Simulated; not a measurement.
Start from BAsO4 (space group I-4, No. 82; a = 4.5107 Å, c = 6.7987 Å). Axes: x, y, z lie along a, b, c of the conventional cell.

Now apply this change: the symmetric strain tensor [0.0127 -0.0071 0.0109; -0.0071 0.0055 -0.0083; 0.0109 -0.0083 -0.0069]; the atoms relax in the strained cell.

Levels (PAW): PBEsol (420 eV, scalar-relativistic without spin-orbit coupling); r2SCAN (500 eV, spin-orbit coupling left out).

The geometry is relaxed with PBEsol.

- PBEsol lowest conduction level above the VBM at special points: Γ 4.54 eV; Z 5.49 eV; Y 5.53 eV; R 5.54 eV
- PBEsol pressure: -0.42 GPa
- PBEsol smallest direct gap: 5.00 eV

With r2SCAN at the same geometry, the lowest conduction level above the VBM at special points becomes Γ 5.26 eV; Z 6.28 eV; Y 6.32 eV; R 6.32 eV (PBEsol: Γ 4.54 eV; Z 5.49 eV; Y 5.53 eV; R 5.54 eV); the pressure drops by 2.536 GPa to -2.95 GPa; the smallest direct gap goes up by 0.71 eV to 5.71 eV.

Single points use the geometry relaxed with PBEsol. Their cutoffs differ, which shifts pressures a little. No phonon test of stability was made. k-point labels follow each cell's own Brillouin zone.
